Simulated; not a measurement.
Start of a relaxation of zinc blende GaN, (001) cell, strained to InN +1.0% (GaN held in this type, which need not be the stable form; held in plane at the lattice of InN strained by +1 %):

```xyz
4
Lattice="3.6059 0.0000 0.0000 0.0000 3.6059 0.0000 0.0000 0.0000 4.1635" Properties=species:S:1:pos:R:3 pbc="T T T"
Ga     0.0000     0.0000     0.0000
N      1.8030     0.0000     1.0409
Ga     1.8030     1.8030     2.0817
N      0.0000     1.8030     3.1226
```

The numbers are results of PBE (plane waves to 420 eV, PAW), not measurements. Scalar-relativistic, without spin–orbit coupling. Its k-point mesh 9×9×8, Fermi–Dirac width 0.01 eV.

Held fixed: cell quantities a, b, angles; free forces relaxed under 0.01 eV/Å.

**Question.** What does it relax into, and how much energy is released?

**Answer.** The energy falls by 0.073 eV, and the end has space group I-4m2, which the start had and the run cannot lower.

```xyz
4
Lattice="3.6059 0.0000 0.0000 0.0000 3.6059 0.0000 0.0000 0.0000 3.9105" Properties=species:S:1:pos:R:3 pbc="T T T"
Ga     0.0000     0.0000     0.0000
N      1.8030     0.0000     0.9776
Ga     1.8030     1.8030     1.9552
N      0.0000     1.8030     2.9329
```
